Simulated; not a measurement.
# TaC: pressure series

Take TaC in the rock salt structure (space group Fm-3m, No. 225; a = 4.476 Å) as the base.

Cell and atoms are relaxed at each pressure.

Method: PBE (PAW, spin-orbit coupling left out).

Notes on the quantities. enthalpy: H = E + PV relative to the base's energy.

```csv
variant,shortest interatomic distance,enthalpy
base,2.238 Å,–
pressure −2 GPa,2.243 Å,-0.14 eV/atom
pressure −1 GPa,2.240 Å,-0.07 eV/atom
pressure 0.9 GPa,2.236 Å,+0.06 eV/atom
pressure 2.1 GPa,___,+0.15 eV/atom
pressure 4.5 GPa,2.228 Å,+0.31 eV/atom
pressure 9 GPa,2.218 Å,+0.62 eV/atom
pressure 15 GPa,2.207 Å,+1.03 eV/atom
pressure 22.5 GPa,2.193 Å,+1.52 eV/atom
pressure 30 GPa,2.180 Å,+2.01 eV/atom
```

Task: Complete the table.

Result: 
- pressure 2.1 GPa, shortest interatomic distance: 2.233 Å

Load acts through the strain it causes; cell and atoms are relaxed under it. Stability against distortions was not tested. Competing high-pressure phases were not computed. The final runs are not spin-polarised. An odd electron count without spin: TaC.
